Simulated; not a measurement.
Surface energy of the (102) surface of tetragonal MoSi2 in its 1x1 cell (cut with top plane Si, bottom plane Si), outermost plane spacing 0.42 Å in the ideal cut, worked from total energies, which count from the potentials' own zero.

The numbers are results of PBE (plane waves to 420 eV, PAW), not measurements.

Set-up: 27 atoms, Mo9Si18, 10.8 Å thick at the start; mesh 12x4x1; 0.1 eV smearing; dipole correction on; all atoms relaxed; start symmetry kept, larger cells not searched; no spin, no spin-orbit, no U.

```
quantity                                                value
---------------------------------------------  --------------
slab, Mo9Si18                                  -56052.8283 eV
bulk cell, MoSi2, on the slab's in-plane mesh   -6229.1247 eV
area of one face                                    32.709 Å²
```

Task: What surface energy follows, as the mean over the slab's two faces?

Result: the slab holds N = 9 bulk cells, so E(slab) − N·E(bulk) = 9.294 eV. Divided by 2A = 65.42 Å² this is 142.1 meV/Å², and with 1 eV/Å² = 16.02 J/m², γ = 2.28 J/m².
